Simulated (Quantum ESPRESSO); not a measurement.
**Input and output of a self-consistent single point for a (110) slab of Nb (cut from a parent of space group no. 229; 3 atoms in the cell) (Quantum ESPRESSO)**

Method: PBE, GBRV 1.5 ultrasoft (PBE) pseudopotentials (plane waves; Quantum ESPRESSO).

This input was run:

```fortran
&CONTROL
   calculation = 'scf'
   prefix = 'nb'
   outdir = './work'
   pseudo_dir = './'
   tprnfor = .true.
   tstress = .true.
/
&SYSTEM
   ibrav = 9
   celldm(1) = 6.2672766471
   celldm(2) = 1.414213505515
   celldm(3) = 5.635517604315
   nat = 3
   ntyp = 1
   ecutwfc = 40
   ecutrho = 320
   occupations = 'smearing'
   smearing = 'fermi-dirac'
   degauss = 0.0073499
/
&ELECTRONS
   conv_thr = 1.0e-11
   mixing_beta = 0.2
   mixing_mode = 'local-TF'
/
ATOMIC_SPECIES
Nb    92.9064  nb_pbe_v1.uspp.F.UPF
ATOMIC_POSITIONS {crystal}
Nb    0.0000000000    0.0000000000    0.3745280000
Nb    0.5000000000   -0.5000000000    0.5000000000
Nb    1.0000000000    0.0000000000    0.6254720000
K_POINTS {automatic}
9 9 1  0 0 0
```

Output (repeated stretches shortened):

```
     G-vector sticks info
     --------------------
     sticks:   dense  smooth     PW     G-vecs:    dense   smooth      PW
     Sum         709     345    117                94941    33463    6209

     bravais-lattice index     =            9
     lattice parameter (alat)  =       6.2673  a.u.
     unit-cell volume          =     980.9692 (a.u.)^3
     number of atoms/cell      =            3
     number of atomic types    =            1
     number of electrons       =        39.00
     number of Kohn-Sham states=           24
     kinetic-energy cutoff     =      40.0000  Ry
     charge density cutoff     =     320.0000  Ry
     scf convergence threshold =      1.0E-11
     mixing beta               =       0.2000
     number of iterations used =            8  local-TF  mixing
     Exchange-correlation= SLA  PW   PBE  PBE
                           (   1   4   3   4   0   0   0)

     crystal axes: (cart. coord. in units of alat)
               a(1) = (   0.500000   0.707107   0.000000 )
               a(2) = (  -0.500000   0.707107   0.000000 )
               a(3) = (   0.000000   0.000000   5.635518 )

     reciprocal axes: (cart. coord. in units 2 pi/alat)
               b(1) = (  1.000000  0.707107 -0.000000 )
               b(2) = ( -1.000000  0.707107  0.000000 )
               b(3) = (  0.000000 -0.000000  0.177446 )

     ./nb_pbe_v1.uspp.F.UPF
     Pseudo is Ultrasoft + core correction, Zval = 13.0
     Using radial grid of  887 points,  6 beta functions with:
     Q(r) pseudized with  6 coefficients,  rinner =    1.000   1.000   1.000
                                                       1.000   1.000

     atomic species   valence    mass     pseudopotential
     Nb               13.00    92.90640     Nb( 1.00)

      8 Sym. Ops., with inversion, found

   Cartesian axes

     site n.     atom                  positions (alat units)
         1        Nb     tau(   1) = (   0.0000000   0.0000000   2.1106591  )
         2        Nb     tau(   2) = (   0.5000000   0.0000000   2.8177588  )
         3        Nb     tau(   3) = (   0.5000000   0.7071068   3.5248585  )

     number of k points=    25  Fermi-Dirac smearing, width (Ry)=  0.0073
                       cart. coord. in units 2pi/alat
        k(    1) = (   0.0000000   0.0000000   0.0000000), wk =   0.0246914
        k(    2) = (  -0.1111111   0.0785674   0.0000000), wk =   0.0987654
        k(    3) = (  -0.2222222   0.1571348   0.0000000), wk =   0.0987654
   [... 22 lines left out ...]

     Dense  grid:    94941 G-vectors     FFT dimensions: (  32,  32, 216)

     Smooth grid:    33463 G-vectors     FFT dimensions: (  24,  24, 144)

     Initial potential from superposition of free atoms

     starting charge      38.9918, renormalised to      39.0000

     negative rho (up, down):  9.877E-04 0.000E+00

     Self-consistent Calculation

     iteration #  1     ecut=    40.00 Ry     beta= 0.20
     Davidson diagonalization with overlap
     ethr =  1.00E-02,  avg # of iterations =  2.0

     negative rho (up, down):  2.847E-04 0.000E+00

     total energy              =    -353.77498975 Ry
     estimated scf accuracy    <       1.51378370 Ry

     iteration #  2     ecut=    40.00 Ry     beta= 0.20
     Davidson diagonalization with overlap
     ethr =  3.88E-03,  avg # of iterations =  1.0

     negative rho (up, down):  6.834E-07 0.000E+00

     total energy              =    -353.52202909 Ry
     estimated scf accuracy    <       1.08618176 Ry

     iteration #  3     ecut=    40.00 Ry     beta= 0.20
     Davidson diagonalization with overlap
     ethr =  2.79E-03,  avg # of iterations =  2.3

     negative rho (up, down):  4.875E-05 0.000E+00

     total energy              =    -353.60672960 Ry
     estimated scf accuracy    <       0.36055488 Ry

   [... 26 blocks of this kind left out ...]

     iteration # 30     ecut=    40.00 Ry     beta= 0.20
     Davidson diagonalization with overlap
     ethr =  1.12E-13,  avg # of iterations =  5.0

     negative rho (up, down):  9.403E-04 0.000E+00

     total energy              =    -353.64877326 Ry
     estimated scf accuracy    <          2.2E-10 Ry

     iteration # 31     ecut=    40.00 Ry     beta= 0.20
     Davidson diagonalization with overlap
     ethr =  1.12E-13,  avg # of iterations =  3.3

     negative rho (up, down):  9.403E-04 0.000E+00

     End of self-consistent calculation

          k = 0.0000 0.0000 0.0000 (  4241 PWs)   bands (ev):

   -50.6290 -50.6000 -50.3746 -27.1041 -26.7582 -26.2893 -26.2160 -26.1724
   -26.0016 -26.0014 -25.9381 -25.8664  -1.2984  -0.0404   0.4053   2.5215
     3.1187   3.5190   3.8873   3.9060   4.2570   4.9162   5.3900   6.5965

          k =-0.1111 0.0786 0.0000 (  4223 PWs)   bands (ev):

   -50.6126 -50.5866 -50.3641 -27.0715 -26.7639 -26.3423 -26.3346 -26.1286
   -26.0658 -26.0516 -26.0049 -25.9022  -0.9453   0.3084   0.7584   2.5959
     3.1739   3.4016   3.7750   3.9066   4.2607   4.8158   5.0785   6.4158

   [... 23 blocks of this kind left out ...]

     the Fermi energy is     4.0585 ev

!    total energy              =    -353.64877326 Ry
     estimated scf accuracy    <          9.4E-12 Ry
     smearing contrib. (-TS)   =      -0.01028076 Ry
     internal energy E=F+TS    =    -353.63849250 Ry

     The total energy is F=E-TS. E is the sum of the following terms:
     one-electron contribution =   -1692.20822585 Ry
     hartree contribution      =     846.68753843 Ry
     xc contribution           =     -55.02276897 Ry
     ewald contribution        =     546.90496389 Ry

     convergence has been achieved in  31 iterations

     negative rho (up, down):  9.403E-04 0.000E+00

     Forces acting on atoms (cartesian axes, Ry/au):

     atom    1 type  1   force =     0.00000000    0.00000000    0.01556588
     atom    2 type  1   force =     0.00000000    0.00000000    0.00000000
     atom    3 type  1   force =     0.00000000    0.00000000   -0.01556588

     Total force =     0.022013     Total SCF correction =     0.000012

     negative rho (up, down):  9.403E-04 0.000E+00
          total   stress  (Ry/bohr**3)                   (kbar)     P=      -40.65
  -0.00030871   0.00000000   0.00000000          -45.41        0.00        0.00
   0.00000000  -0.00037552   0.00000000            0.00      -55.24        0.00
   0.00000000   0.00000000  -0.00014471            0.00        0.00      -21.29

   JOB DONE.
```

The run converged in 31 iterations.

The starting cell has typed, rounded lattice constants, without a prior relaxation at this level. The slab is cut from that crystal, and its faces are unrelaxed. Its lattice was rescaled by up to half a per cent. Spin polarisation is off.

Cost on one core of a shared machine: roughly 2 min.
